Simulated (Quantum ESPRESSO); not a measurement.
Troubleshooting Quantum ESPRESSO: a failed run on I (P1, 4 atoms in the cell). The aim is a self-consistent single point with DFT, PBE, plane waves, GBRV 1.5 ultrasoft (PBE) pseudopotentials.

Cell that was meant: a = 4.3531 Å, b = 4.3531 Å, c = 9.7900 Å, α = 90.00°, β = 90.00°, γ = 113.24°.

Part of the input:

```fortran
   2.39500000    -3.63500000     0.00000000
   2.39500000     3.63500000     0.00000000
   0.00000000     0.00000000     9.79000000
ATOMIC_POSITIONS angstrom
I     0.86986160    0.85924493    0.89177110
I     0.64118222    0.65908729    0.36547049
I     0.33112073    0.34856379    0.62438662
I     0.15783529    0.13310643    0.11837089
K_POINTS automatic
5 5 2  0 0 0
```

Output, abridged:

```
     Self-consistent Calculation

     iteration #  1     ecut=    40.00 Ry     beta= 0.70

 %%%%%%%%%%%%%%%%%%%%%%%%%%%%%%%%%%%%%%%%%%%%%%%%%%%%%%%%%%%%%%%%%%%%%%%%%%%%%%
     Error in routine cdiaghg (55):
     S matrix not positive definite
 %%%%%%%%%%%%%%%%%%%%%%%%%%%%%%%%%%%%%%%%%%%%%%%%%%%%%%%%%%%%%%%%%%%%%%%%%%%%%%

     stopping ...
```

Q: Read the log: what does the program object to, and what is the fix?

A: The fault is this: crystal numbers under an angstrom card; here the program stops on it instead of giving results. To fix it, make label and numbers agree, by changing either. The program stopped with an error at about iteration 1.

The sound input it was made from differs as follows (other fixes are possible):
```diff
-ATOMIC_POSITIONS angstrom
-I     0.86986160    0.85924493    0.89177110
-I     0.64118222    0.65908729    0.36547049
-I     0.33112073    0.34856379    0.62438662
-I     0.15783529    0.13310643    0.11837089
+ATOMIC_POSITIONS crystal
+I     0.86986200    0.85924500    0.89177100
+I     0.64118100    0.65908600    0.36547500
+I     0.33112100    0.34856500    0.62438500
+I     0.15783600    0.13310500    0.11836900
```

With that input, the run converged in 12 iterations: free energy E − TS -3572.5612 eV; top of the valence band (on the code's own zero) 2.94 eV; gap on the k-point mesh 0.87 eV; pressure 1.47 GPa; largest force (vector length) 2.063 eV/Å (DFT, PBE, plane waves, GBRV 1.5 ultrasoft (PBE) pseudopotentials).

On the sound input: the starting cell has typed, rounded lattice constants, without a prior relaxation at this level. Its atoms were displaced at random from the sites of space group no. 64. Spin-orbit coupling is off. Forces in this geometry exceed 1 eV/Å.
